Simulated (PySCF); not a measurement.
PySCF 2.14.0, PBE/gth-dzvp, GTH-PBE pseudopotentials, periodic, gdf: diamond-structure Si, 2 atoms. Basis and mesh were picked for this test and aren't claimed converged.

```python
import time
import numpy
from pyscf import lib
from pyscf.pbc import gto, scf, dft, df
lib.logger.TIMER_LEVEL = 4
t0 = time.perf_counter()

cell = gto.M(
    atom='''
Si     0.00000000     0.00000000     0.00000000
Si     1.35775000     1.35775000     1.35775000
''',
    a='''
    0.00000000     2.71550000     2.71550000
    2.71550000     0.00000000     2.71550000
    2.71550000     2.71550000     0.00000000
''',
    basis='gth-dzvp',
    pseudo='gth-pbe',
    max_memory=64000,
    verbose=4,
)
kpts = cell.make_kpts([4, 4, 4])
mf = dft.KRKS(cell, kpts=kpts, xc='pbe')
mf = mf.density_fit()
mf.chkfile = None
mf.kernel()
print('SCF converged:', mf.converged)
print('E(SCF) = %.10f' % mf.e_tot)
print('basis functions:', cell.nao_nr())
print('integrals held in memory:', getattr(mf, '_eri', None) is not None)
t1 = time.perf_counter()
print('wall of the SCF part: %.3f s' % (t1 - t0))
print('run ended')
```

The program reports basis functions: 26, grid points: 37405, k-points: 64.

Hardware: AMD EPYC (Zen 5), 96 cores on 1 socket, no SMT, 12 L3 cache groups.

Times are wall-clock medians of two to five runs, from launch to exit, with nothing else on the machine. Processes are pinned to neighbouring cores unless said otherwise. The times hold for this build (conda-forge: OpenMP (GNU), OpenBLAS with its own threads, libcint, Libxc). Scratch files lie in a memory file system.

Started as
```bash
OMP_NUM_THREADS=32 OPENBLAS_NUM_THREADS=1 python -u run.py
```
(32 threads, 1 BLAS thread, ksym = false (default), mol.space_group_symmetry = false (default), mol.symmorphic = not set) it takes 10 s and 6 Fock builds (products with the orbital Hessian counted alike).

### Question
Estimate the wall time with ksym = true, mol.space_group_symmetry = true, mol.symmorphic = false.

### Answer
About 16 s (2 runs within 2 %): 1.6× as long. The added time is in the initialisation of the SCF, before its first cycle: 6.2 s to 12.6 s. The cycles themselves get slightly faster. As resolved by the program: FFT mesh [7 7 7] against [8 8 8]. Change in the result: energy under 0.001 meV/atom.
